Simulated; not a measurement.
Cubic perovskite CsCaF₃ was calculated with PBEsol (plane waves, PAW).

Input:

Input:
```yaml
crystal:
  lattice:
    - [4.4328279612, 0.0, 0.0]
    - [0.0, 4.4328279612, 0.0]
    - [0.0, 0.0, 4.4328279612]
  atoms:
    - { symbol: Cs, position: [0.0, 0.0, 0.0] }
    - { symbol: Ca, position: [0.5, 0.5, 0.5] }
    - { symbol: F, position: [0.5, 0.0, 0.5] }
    - { symbol: F, position: [0.0, 0.5, 0.5] }
    - { symbol: F, position: [0.5, 0.5, 0.0] }
basis:
  ecutwfc: 520
  ecutrho_ratio: 4
  xc_grid: 2
kpoints:
  mp_grid: { grid: [8, 8, 8] }
hamiltonian:
  xc: pbesol
  dispersion: none
  pseudopotentials: { kind: paw }
scf:
  occupations: { method: fermi_dirac, width: 0.01 }
  convergence: { dr2_threshold: 0.0000000005 }
output:
  forces: true
  stress: true
  eigenvalues: true
```

### Question
How many irreducible k-points, plane waves at Γ does the program set up, and what pressure does the run end with?

### Answer
35 irreducible k-points, 2325 plane waves at Γ; P = 2.39 GPa, so the cell is compressed and would expand at this level.

Excerpt of the program's output:

```
Crystal: 5 atoms, lattice volume = 87.105 Å³
Basis set: ecut = 520 eV, 2325 PW (Γ), exchange–correlation on 72×72×72 points (8 copies of the dense FFT grid, shifted against one another)
Bands: 25, of which v1, the nominal top of the filled ones, is band 20 counted from 1 (19 counted from 0)
Symmetry: 48 space group operations
Space group: Pm-3m (ITA 221), of the structure as read, at distance tolerance 4.4e-5 Å
k-points: 35 of 512
Functional: x = pbesol(κ = 0.804, μ = 0.12345679012345678), c = pbesol(β = 0.046)
SCF iter   1: F=—  HF=-9789.889030 eV  |F-HF|=—  |Δ(HF+E_count)|=         —  Δρ=1.22e-2  dr2=8.54e-2
SCF iter   2: F=—  HF=-9789.866912 eV  |F-HF|=—  |Δ(HF+E_count)|=   2.21e-2  Δρ=3.14e-3  dr2=3.48e-3
  ...
SCF iter   6: F=—  HF=-9789.866086 eV  |F-HF|=—  |Δ(HF+E_count)|=   2.68e-7  Δρ=3.56e-6  dr2=5.18e-9
SCF iter   7: F=-9789.866086 eV  HF=-9789.866086 eV  |F-HF|=5.04e-10  |Δ(HF+E_count)|=   9.31e-9  Δρ=5.42e-7  dr2=1.94e-10
SCF 1 converged in 7 iterations: F = -9789.866086 eV  dr2 = 1.94e-10
SCF converged after 7 iterations
Free energy (F): -9789.866086 eV
Internal energy: -9789.866086 eV  (E = F + TS)
E sigma→0 (E₀):  -9789.866086 eV
Fermi energy:    6.760176 eV
--- Forces (eV/Å), atoms counted from 1 ---
  atom   1  Cs    -0.00000000     0.00000000    -0.00000000
  atom   2  Ca     0.00000000     0.00000000     0.00000000
  atom   3  F      0.00000000    -0.00000000     0.00000000
  atom   4  F      0.00000000     0.00000000     0.00000000
  atom   5  F     -0.00000000    -0.00000000    -0.00000000
--- Stress (GPa, compression-positive) ---
        2.391612       0.000000       0.000000
        0.000000       2.391612       0.000000
        0.000000       0.000000       2.391612
  P = ⅓ Tr σ = 2.3916 GPa (23.916 kbar)
```

The cell is one volume of an energy–volume scan, off the minimum.

The PAW data were made under PBE.

Note: this is a single point in the ideal cubic structure, with nothing relaxed; distorted structures were not tried.

The program is a first-principles code.
